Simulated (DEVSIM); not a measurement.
Device: TiN/ZrO2/p-In0.53Ga0.47As capacitor, at 300 K.

| layer (left to right) | material | thickness (nm) | Na (cm⁻³) |
|---|---|---|---|
| 1 | ZrO2 | 2.50 | - |
| 2 | In0.53Ga0.47As | 910 | 3.9e17 |

Metal gate on the left, work function 4.7 eV. Fixed charge at the semiconductor interface -7e10 cm⁻² (in units of +e); interface traps 1.3e10 cm⁻² eV⁻¹, uniform in energy, neutral level at 0.5 of the gap above the valence band.

Constants are typed, rounded textbook-type inputs, not results; the design itself was drawn at random and stands for no fabricated device. Values at 300 K; Nc and Nv go as T^1.5, mobilities as T to minus their exponent, the gap by Varshni's rule with the affinity fixed.

```
parameter         ZrO2  In0.53Ga0.47As
----------------  ----  --------------
gap (eV)           5.7            0.74
affinity (eV)      2.6            4.51
permittivity        25            13.9
Nc (cm⁻³)            -          2.1e17
Nv (cm⁻³)            -          7.7e18
Varshni α (eV/K)     -         0.00035
Varshni β (K)        -             190
```

DEVSIM, 1D Poisson equation in equilibrium, Boltzmann statistics, complete ionisation; no quantum confinement or tunnelling. Metal contacts follow the ideal Schottky-Mott rule: no Fermi-level pinning, no interface dipoles.

Base results: minimum of the low-frequency capacitance (μF/cm²) 0.263; flat-band voltage (V) -0.47; capacitance of the dielectric stack (μF/cm²) 8.85.

Question: What follows from this one change: temperature 300 → 500 K?

Answer: minimum of the low-frequency capacitance 0.263 → 0.341 μF/cm²; flat-band voltage -0.47 → -0.32 V; capacitance of the dielectric stack little changed (8.85 μF/cm²).

Question: What follows from this one change: interface trap density 1.3e+10 → 1e+12 cm^-2 eV^-1?

Answer: minimum of the low-frequency capacitance 0.263 → 0.409 μF/cm²; flat-band voltage little changed (-0.48 V); capacitance of the dielectric stack little changed (8.85 μF/cm²).

Question: What follows from this one change: fixed charge -7e+10 → -6.52e+12 cm^-2?

Answer: minimum of the low-frequency capacitance little changed (0.263 μF/cm²); flat-band voltage -0.47 → -0.35 V; capacitance of the dielectric stack little changed (8.85 μF/cm²).

Question: What follows from this one change: ZrO2 thickness 0.0025 → 0.001 μm?

Answer: minimum of the low-frequency capacitance 0.263 → 0.270 μF/cm²; flat-band voltage little changed (-0.47 V); capacitance of the dielectric stack 8.85 → 22.1 μF/cm².
